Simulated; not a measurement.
Start from Ge₂Sb₂Te₅ in the Petrov stacking (Ge layers next to the van der Waals gap, Sb layers inside the block; space group P-3m1, No. 164; a = 4.214 Å, c = 17.690 Å). Axes: x lies along a and z along c of the hexagonal cell.

The values are results of r2SCAN+rVV10, scalar-relativistic without spin-orbit coupling, earlier PAW set, not measurements.

Before the change:

Band gap: zero
Shortest interatomic distance: 2.808 Å
Pressure: 0.0 GPa

Perturbation: compressive biaxial strain of 1.66 % in the plane normal to [001], as in epitaxy on a mismatched substrate; the out-of-plane cell vector and the atoms relax.

**Question.** How does this affect the band gap?

**Answer.** The band gap stays zero.

**Question.** Estimate the effect on the shortest interatomic distance.

**Answer.** The shortest interatomic distance drops by 0.021 Å (2.808 Å → 2.787 Å).

**Question.** What happens to the pressure?

**Answer.** The pressure (mean of the normal stresses, compression positive) goes from zero to 0.9 GPa.

With Sb and Te present, leaving out spin-orbit coupling can change the band edges. Whether these cells are dynamically stable was not tested. The final runs are not spin-polarised. The zero gap belongs to this stacking and need not hold for the Kooi–De Hosson stacking, which has Sb next to the van der Waals gap; it can also be the functional's error.
